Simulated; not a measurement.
Start of a relaxation of (Sc,Lu)Al3 alloy cell Al6LuSc (Cu3Au (L1_2) type start), prepared with a machine-learned potential:

```yaml
crystal:
  lattice:
    - [4.15006, 4.15006, 4.15387]
    - [-4.15006, 4.15006, -4.15387]
    - [-4.15006, -4.15006, 4.15387]
  atoms:
    - { symbol: Lu, position: [0.00000, 0.50000, 0.50000] }
    - { symbol: Sc, position: [0.00000, 0.00000, 0.00000] }
    - { symbol: Sc, position: [0.50000, 0.00000, 0.50000] }
    - { symbol: Lu, position: [0.50000, 0.50000, 0.00000] }
    - { symbol: Al, position: [0.25000, 0.24146, 0.49146] }
    - { symbol: Al, position: [0.25000, 0.75854, 0.00854] }
    - { symbol: Al, position: [0.75000, 0.75854, 0.50854] }
    - { symbol: Al, position: [0.75000, 0.24146, 0.99146] }
    - { symbol: Al, position: [0.50854, 0.75854, 0.75000] }
    - { symbol: Al, position: [0.49146, 0.24146, 0.25000] }
    - { symbol: Al, position: [0.99146, 0.24146, 0.75000] }
    - { symbol: Al, position: [0.00854, 0.75854, 0.25000] }
    - { symbol: Al, position: [0.25000, 0.50000, 0.25000] }
    - { symbol: Al, position: [0.25000, 0.00000, 0.75000] }
    - { symbol: Al, position: [0.75000, 0.00000, 0.25000] }
    - { symbol: Al, position: [0.75000, 0.50000, 0.75000] }
```

Calculation: PBE (plane waves to 420 eV, PAW). Spin–orbit coupling is left out. Its k-point mesh 6×6×6, Fermi–Dirac width 0.05 eV.

Held fixed: nothing of the cell; free forces relaxed under 0.03 eV/Å.

**Question.** What does it relax into, and how much energy is released?

**Answer.** The energy falls by 0.060 eV, and the end has space group P4/mmm, which the start had and the run cannot lower.

```yaml
crystal:
  lattice:
    - [4.14839, 4.14839, 4.14663]
    - [-4.14839, 4.14839, -4.14663]
    - [-4.14839, -4.14839, 4.14663]
  atoms:
    - { symbol: Lu, position: [0.00000, 0.50000, 0.50000] }
    - { symbol: Sc, position: [0.00000, 0.00000, 0.00000] }
    - { symbol: Sc, position: [0.50000, 0.00000, 0.50000] }
    - { symbol: Lu, position: [0.50000, 0.50000, 0.00000] }
    - { symbol: Al, position: [0.25000, 0.24648, 0.49648] }
    - { symbol: Al, position: [0.25000, 0.75352, 0.00352] }
    - { symbol: Al, position: [0.75000, 0.75352, 0.50352] }
    - { symbol: Al, position: [0.75000, 0.24648, 0.99648] }
    - { symbol: Al, position: [0.50352, 0.75352, 0.75000] }
    - { symbol: Al, position: [0.49648, 0.24648, 0.25000] }
    - { symbol: Al, position: [0.99648, 0.24648, 0.75000] }
    - { symbol: Al, position: [0.00352, 0.75352, 0.25000] }
    - { symbol: Al, position: [0.25000, 0.50000, 0.25000] }
    - { symbol: Al, position: [0.25000, 0.00000, 0.75000] }
    - { symbol: Al, position: [0.75000, 0.00000, 0.25000] }
    - { symbol: Al, position: [0.75000, 0.50000, 0.75000] }
```
